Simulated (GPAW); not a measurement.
One base run on MgTiF6 (R-3, 8 atoms in the cell) and variants with one to three settings moved

```
MgTiF6
1.0
    2.60828     1.50589     4.44451
   -2.60828     1.50589     4.44451
    0.00000    -3.01178     4.44451
Mg Ti F
1 1 6
Cartesian
  0.00000   0.00000   6.66676
  0.00000   0.00000   0.00000
 -0.44559   1.55043   7.80601
  0.44559  -1.55043   5.52751
 -1.11992  -1.16111   7.80601
  1.11992   1.16111   5.52751
  1.56551  -0.38932   7.80601
 -1.56551   0.38932   5.52751
```

Base run A: PBEsol, GPAW PAW datasets PBEsol (made by gpaw-setup) (GPAW), self-consistent single point.

Its settings: mode = pw; ecut = 900 eV; xc = PBEsol; kpts = 4 4 4; mesh shift (steps) = 0 0 0; occupations.name = fermi-dirac; occupations.width = 0.01 eV; nbands = -8; convergence.bands = -6; symmetry.symmorphic = false; symmetry.tolerance = 0.0005; maxiter = 120.

The starting cell comes from a database of computed structures (which also holds hypothetical and non-ambient phases and stackings), without a prior relaxation at this level.

ΔF is the free energy per atom less that of run A. A dash stands where there is no value to compare (another energy zero or no entropy term, no result, no spin, no clean gap, or a mesh too coarse for one). Absolute energies have different zeros for different potentials, functionals, Hubbard and dispersion terms and are not compared across them.

```tsv
run	change	ΔF (meV/atom)	largest force (eV/Å)	gap on the mesh (eV)	k-points
A	base	0.00	0.114	4.851	14
B	lattice scaled by 1.03	26.8	0.860	4.337	14
C	kpts_shift: 0 0 0 → 0 0 0.5	0.02	0.106	4.872	32
D	occupations.width: 0.01 eV → 0.2 eV	0.00	0.114	4.851	14
E	dispersion: default → d3 [PBEsol-D3(0)]	–	0.108	4.851	14
F	mixer.beta: default → 0.1	0.00	0.114	4.848	14
G	symmetry.symmorphic: false → default; symmetry.tolerance: 0.0005 → default; symmetry.point_group: default → false	0.00	0.114	4.851	36
H	h: default → 0.12 Å	0.10	0.123	4.848	14
I	eigensolver: default → {name: davidson, niter: 3}	0.00	0.115	4.847	14
```

Run B against A: The free energy goes up by 26.8 meV/atom, the largest force goes from 0.114 to 0.860 eV/Å and the gap on the mesh goes from 4.851 to 4.337 eV.

Run C against A: The free energy hardly moves (within 1 meV/atom), the largest force goes from 0.114 to 0.106 eV/Å and the gap on the mesh goes from 4.851 to 4.872 eV.

Run E against A: The largest force goes from 0.114 to 0.108 eV/Å and the gap on the mesh stays at 4.851 eV.
